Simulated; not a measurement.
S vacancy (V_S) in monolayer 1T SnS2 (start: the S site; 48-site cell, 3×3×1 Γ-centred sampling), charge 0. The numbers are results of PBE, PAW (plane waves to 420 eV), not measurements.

| Quantity | Value |
|---|---|
| total energy of the defect cell | -124368.0933 eV |
| total energy of the perfect cell | -125271.6476 eV |
| μ(S) in S8 molecule in a box, atoms added −1 | -902.0501 eV |
| Δμ(S), S-rich | 0.000 eV |

Task: Work out the formation energy.

Result: E_f = E(defect) − E(perfect) − Σ n μ = 903.554 − (902.050) = 1.50 eV.
